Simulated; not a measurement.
# Worked example: self-consistent single point of CoPd3 (Pm-3m, 4 atoms in the cell) in the unnamed code

Method: LDA (PW92), default PAW files made with PBE (plane waves; the unnamed code).

Input as run:

Unnamed-code input:
```yaml
crystal:
  lattice:
    - [3.838819, 0.000000, 0.000000]
    - [0.000000, 3.838819, 0.000000]
    - [0.000000, 0.000000, 3.838819]
  atoms:
    - { symbol: Co, position: [0.000000, 0.000000, 0.000000], spin: 3.0 }
    - { symbol: Pd, position: [0.000000, 0.500000, 0.500000], spin: 1.0 }
    - { symbol: Pd, position: [0.500000, 0.000000, 0.500000], spin: 1.0 }
    - { symbol: Pd, position: [0.500000, 0.500000, 0.000000], spin: 1.0 }
basis:
  ecutwfc: 30.9 Ry
kpoints:
  mp_grid:
    grid: [9, 9, 9]
hamiltonian:
  xc: lda
  pseudopotentials:
    kind: paw
magnetization:
  spin_polarized: true
scf:
  occupations:
    method: fermi_dirac
    width: 0.0073 Ry
output:
  forces: true
  eigenvalues: true
  stress: true
```

Output, abridged:

```
WARN dft: RAYON_NUM_THREADS=1 ignored (pool sized by the plan → 1); use --threads N
Pseudopotentials: kind: paw
Pseudopotential: Co, paw, valence charge 17
Pseudopotential: Pd, paw, valence charge 18
Crystal: 4 atoms, lattice volume = 56.571 Å³
Basis set: ecut = 420.4159175005146 eV, 1141 PW (Γ)
Bands: 47, of which v1, the nominal top of the filled ones, is band 36 counted from 1 (35 counted from 0)
Symmetry: 48 space group operations
Space group: Pm-3m (ITA 221), of the structure as read, at distance tolerance 3.8e-5 Å
Magnetic group: BNS 221.92 (UNI 1594), of the structure as read, at distance tolerance 3.8e-5 Å
k-points: 35 of 729
PAW frozen core: Co, regenerated for the run's functional, and the local potential with it
PAW frozen core: Pd, regenerated for the run's functional, and the local potential with it
Initial density: superposition of atomic densities (chi_scale 0.1, normalization cell)
Starting moments: Σ|m| = 6 μB on 4 of 4 sites
Initial wavefunctions: pseudopotential atomic-orbital guess
Eigensolver: davidson
Functional: x = slater, c = lda
SCF iter   1: F=—  HF=-25600.755323 eV  |F-HF|=—  |Δ(HF+E_count)|=         —  Δρ=1.69e-1 (↑1.42e-1 ↓1.69e-1)  dr2=4.26e1  dr2_m=5.26e0  M=2.779 μB ∫|m|=2.867 μB  β_m=0.30  ethr=3.10e-3  ⟨swp⟩=6.0  Hψ=12430  notcnv=0  defer=30
Mixer restart at iter 1: flushing history
all-band conjugate gradients solve this SCF's bands
preconditioner: auto → Kerker (q_TF=auto, 2.834 Å⁻¹)
spin=Collinear: Kerker preconditioning applied to the charge; magnetization (m = ρ↑ − ρ↓) channel mixes plain (no charge-response kernel on spin).
SCF iter   2: F=—  HF=-25597.801182 eV  |F-HF|=—  |Δ(HF+E_count)|=    2.95e0  Δρ=8.13e-2 (↑8.13e-2 ↓6.57e-2)  dr2=9.44e0  dr2_m=1.34e0  M=3.085 μB ∫|m|=3.214 μB  β_m=0.42  ethr=3.10e-3  ⟨swp⟩=3.0  Hψ=6665  notcnv=0  defer=176
SCF iter   3: F=—  HF=-25596.268722 eV  |F-HF|=—  |Δ(HF+E_count)|=    1.53e0  Δρ=2.58e-2 (↑2.08e-2 ↓2.58e-2)  dr2=1.02e0  dr2_m=1.10e-1  M=3.069 μB ∫|m|=3.221 μB  β_m=0.44  ethr=3.10e-3  ⟨swp⟩=2.3  Hψ=5726  notcnv=0  defer=199
SCF iter   4: F=—  HF=-25596.170352 eV  |F-HF|=—  |Δ(HF+E_count)|=   9.84e-2  Δρ=2.09e-2 (↑1.08e-2 ↓2.09e-2)  dr2=1.71e-1  dr2_m=5.98e-2  M=3.060 μB ∫|m|=3.224 μB  β_m=0.68  ethr=1.44e-3  ⟨swp⟩=2.0  Hψ=4218  notcnv=0  defer=211
SCF iter   5: F=—  HF=-25596.181462 eV  |F-HF|=—  |Δ(HF+E_count)|=         —  Δρ=1.52e-2 (↑3.04e-3 ↓1.52e-2)  dr2=9.03e-2  dr2_m=2.98e-2  M=2.971 μB ∫|m|=3.129 μB  β_m=0.68  ethr=2.41e-4  ⟨swp⟩=2.0  Hψ=6512  notcnv=0  defer=212
Mixer restart at iter 5: flushing history
SCF iter   6: F=—  HF=-25596.210779 eV  |F-HF|=—  |Δ(HF+E_count)|=   2.93e-2  Δρ=6.45e-3 (↑6.45e-3 ↓2.50e-3)  dr2=1.02e-2  dr2_m=5.02e-3  M=2.942 μB ∫|m|=3.099 μB  β_m=0.67  ethr=1.27e-4  ⟨swp⟩=2.0  Hψ=6477  notcnv=0  defer=215
SCF iter   7: F=—  HF=-25596.201231 eV  |F-HF|=—  |Δ(HF+E_count)|=   9.55e-3  Δρ=7.44e-3 (↑1.22e-3 ↓7.44e-3)  dr2=3.44e-2  dr2_m=5.26e-3  M=2.974 μB ∫|m|=3.129 μB  β_m=0.67  ethr=1.44e-5  ⟨swp⟩=2.0  Hψ=6775  notcnv=0  defer=214
SCF iter   8: F=—  HF=-25596.199164 eV  |F-HF|=—  |Δ(HF+E_count)|=   2.07e-3  Δρ=1.64e-3 (↑6.97e-4 ↓1.64e-3)  dr2=9.60e-4  dr2_m=2.43e-4  M=2.955 μB ∫|m|=3.109 μB  β_m=0.83  ethr=1.44e-5  ⟨swp⟩=2.0  Hψ=6422  notcnv=0  defer=215
SCF iter   9: F=—  HF=-25596.200336 eV  |F-HF|=—  |Δ(HF+E_count)|=   1.17e-3  Δρ=1.07e-3 (↑2.83e-4 ↓1.07e-3)  dr2=5.68e-4  dr2_m=9.77e-5  M=2.947 μB ∫|m|=3.101 μB  β_m=0.92  ethr=1.35e-6  ⟨swp⟩=2.0  Hψ=5959  notcnv=0  defer=215
SCF iter  10: F=—  HF=-25596.200420 eV  |F-HF|=—  |Δ(HF+E_count)|=   8.39e-5  Δρ=9.45e-5 (↑9.45e-5 ↓5.24e-5)  dr2=7.56e-6  dr2_m=3.66e-7  M=2.947 μB ∫|m|=3.101 μB  β_m=0.96  ethr=8.01e-7  ⟨swp⟩=2.0  Hψ=5662  notcnv=0  defer=215
SCF iter  11: F=—  HF=-25596.200419 eV  |F-HF|=—  |Δ(HF+E_count)|=   1.10e-6  Δρ=3.05e-5 (↑1.02e-5 ↓3.05e-5)  dr2=5.37e-7  dr2_m=1.17e-7  M=2.948 μB ∫|m|=3.102 μB  β_m=0.98  ethr=1.06e-8  ⟨swp⟩=2.2  Hψ=4857  notcnv=0  defer=215
SCF iter  12: F=—  HF=-25596.200419 eV  |F-HF|=—  |Δ(HF+E_count)|=   5.30e-8  Δρ=8.82e-6 (↑6.07e-6 ↓8.82e-6)  dr2=1.01e-7  dr2_m=2.41e-9  M=2.948 μB ∫|m|=3.102 μB  β_m=0.99  ethr=7.57e-10  ⟨swp⟩=1.7  Hψ=3854  notcnv=0  defer=215
SCF iter  13: F=—  HF=-25596.200419 eV  |F-HF|=—  |Δ(HF+E_count)|=   2.18e-8  Δρ=7.51e-6 (↑2.66e-6 ↓7.51e-6)  dr2=4.06e-8  dr2_m=8.48e-9  M=2.948 μB ∫|m|=3.102 μB  β_m=0.93  ethr=1.43e-10  ⟨swp⟩=2.4  Hψ=5256  notcnv=0  defer=215
SCF iter  14: F=—  HF=-25596.200419 eV  |F-HF|=—  |Δ(HF+E_count)|=  3.82e-10  Δρ=5.04e-6 (↑8.60e-7 ↓5.04e-6)  dr2=1.60e-8  dr2_m=2.83e-9  M=2.948 μB ∫|m|=3.102 μB  β_m=0.96  ethr=5.72e-11  ⟨swp⟩=1.2  Hψ=3530  notcnv=0  defer=215
SCF iter  15: F=-25596.200419 eV  HF=-25596.200419 eV  |F-HF|=1.58e-9  |Δ(HF+E_count)|=  7.42e-10  Δρ=1.77e-6 (↑2.30e-7 ↓1.77e-6)  dr2=1.94e-9  dr2_m=4.04e-10  M=2.948 μB ∫|m|=3.102 μB  ethr=2.25e-11  ⟨swp⟩=8.4  Hψ=13064  notcnv=0
SCF 1 converged in 15 iterations: F = -25596.200419 eV  dr2 = 1.94e-9
SCF converged after 15 iterations
Magnetization: 2.9477 μB (36.9738 up, 34.0262 down)
Absolute magnetization: 3.1020 μB (∫|ρ↑−ρ↓|, with the PAW one-centre terms)
Spin contamination: 0.0875 ħ² per cell (⟨S²⟩ above its minimum at these occupations)
Per-site moments (μB) at R_I (Å): [(2.037953467941931, 1.1197126654922016), (0.3249150476959764, 1.1197126654922016), (0.3249150476959762, 1.1197126654922016), (0.32491504769597657, 1.1197126654922016)]
Free energy (F): -25596.200419 eV
Harris-Foulkes:  -25596.200419 eV  (|F-HF|=1.58e-9)
Internal energy: -25595.990869 eV  (E = F + TS)
E sigma→0 (E₀):  -25596.095644 eV
Entropy (-TS):   -0.209550 eV (-52.388 meV/atom)
Fermi energy:    18.857463 eV
--- Per-component energies (eV) ---
  E_band       = -710.275232
  E_kinetic    = 1988.497045
  E_local      = -8286.674251  (includes V_loc(G=0)·N_el)
  E_nonlocal   = 1130.524006
  E_hartree    = 3389.130923
  E_xc         = -658.869441
  E_vxc        = -836.259239  (∫ρ·V_xc dr)
  E_paw        = -12320.936490  (= ΣΔE_a)
  E_vpaw       = -1484.626524  (= ΣTr[D̂ρ^β])
  E_aug_tail   = 0.000570  (compensation charges beyond the density's cutoff)
  E_ewald      = -10840.123682
  E_core_change = 2.460452  (= ΣΔE_core)
  E_smearing   = -0.209550  (= −TS)
  E_closure    = -0.000000  (closes the sum)
  Σ components = -25596.200419   (vs F -25596.200419, Δ=0.00e0)
--- Forces (eV/Å), atoms counted from 1 ---
  atom   1  Co    -0.00000000     0.00000000    -0.00000000
   [... zero for the other atoms too ...]
  max |Σ_I F_I| component: 8.26e-29 eV/Å
--- Stress (GPa, compression-positive) ---
      -11.363107       0.000000      -0.000000
        0.000000     -11.363107       0.000000
        0.000000       0.000000     -11.363107
  P = ⅓ Tr σ = -11.3631 GPa (-113.631 kbar)
  The stress holds the Pulay correction. Without it, at fixed plane waves, as pw.x and ABINIT print it: P = -11.4371 GPa
--- Band table (eV; the first three rows and the last of 70) ---
  k-point 0 ↑: bands = ["-76.5594", "-65.5009", "-65.4347", "-65.4347", "-40.2191", "-40.2191", "-40.2191", "-31.4105", "-31.4105", "-31.4105", "-31.2193", "-31.2193", "-31.2193", "-31.0879", "-31.0879", "-31.0879", "11.0736", "12.8736", "13.5180", [...]
  k-point 1 ↑: bands = ["-76.5594", "-65.4991", "-65.4365", "-65.4347", "-40.2191", "-40.2191", "-40.2191", "-31.4051", "-31.4051", "-31.4016", "-31.2208", "-31.2208", "-31.2197", "-31.0982", "-31.0920", "-31.0920", "11.2238", "12.9667", "13.5687", [...]
  k-point 2 ↑: bands = ["-76.5594", "-65.4941", "-65.4414", "-65.4346", "-40.2192", "-40.2190", "-40.2190", "-31.3901", "-31.3901", "-31.3756", "-31.2257", "-31.2257", "-31.2208", "-31.1274", "-31.1026", "-31.1026", "11.6596", "13.2235", "13.6983", [...]
  k-point 34 ↓: bands = ["-74.2728", "-65.1962", "-65.1942", "-65.1942", "-38.0009", "-38.0009", "-38.0008", "-31.2487", "-31.1135", "-31.1124", "-31.1124", "-30.8494", "-30.8494", "-30.8441", "-30.8408", "-30.8408", "13.1523", "13.7153", "13.8000", [...]
```

The run converged in 15 iterations.

The starting cell comes from a database of computed structures (which also holds hypothetical and non-ambient phases and stackings), without a prior relaxation at this level. Its lattice was rescaled by up to half a per cent. The magnetic order is the one reached from the typed start; others were not searched systematically. With a pressure of about -11 GPa the cell is away from its equilibrium volume at this level. The unnamed code's pressure includes its estimate of the finite-basis (Pulay) stress.
